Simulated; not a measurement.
CH3 on the 1x1 (100) surface of monoclinic ZrO2 (cut with top plane 2 O), one in a 1x1 cell, energies for each (28.2 Å²). Energies are against CH4(g) − ½ H2(g), without zero-point or thermal terms; each row is named by its start.

Host crystal: monoclinic ZrO2, with a band gap (PBE, scalar-relativistic without spin-orbit coupling).

The numbers are results of PBE (plane waves to 420 eV, PAW), not measurements.

Problem. From which starting site does CH3 relax to the most strongly bound state?
(A) bridge O-O (span 5.4 Å)
(B) hollow O-O-O over O at depth 6.9 Å
(C) top O

Solution. C, top O. Adsorption energies: top O 2.00 eV; hollow O-O-O over O at depth 6.9 Å 2.17 eV; bridge O-O (span 5.4 Å) 2.17 eV. The hollow and bridge starts relax to equivalent structures, so their equal energies are one state and not two sites that bind alike.
